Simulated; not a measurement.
Data:

```
CELL_PARAMETERS angstrom
      4.15142     0.00000     0.00000
      0.00000     4.15142     0.00000
      0.00000     0.00000     3.99678
ATOMIC_POSITIONS crystal
  K  0.00000 0.00000 0.00000
  Mg 0.50000 0.50000 0.50000
  F  0.50000 0.00000 0.50000
  F  0.00000 0.50000 0.50000
  F  0.50000 0.50000 0.00000
```

No spin polarisation.

Computed with PBE, PAW, 420 eV (without spin-orbit coupling). k-mesh 8×8×8 (Γ-centred); smearing 0.05 eV (Fermi–Dirac).

### Question
Predict the pressure and space group.

### Answer
Pressure (mean of the normal stresses, compression positive): -1.90 GPa
Space group: P4/mmm (No. 123)

The cells carry an imposed strain or load. Whether these cells are dynamically stable was not tested. The cell was made from KMgF$_{3}$ in the cubic perovskite structure (space group Pm-3m, No. 221) by this change: biaxial strain +2.40 %, plane normal [001], relaxed out of plane.
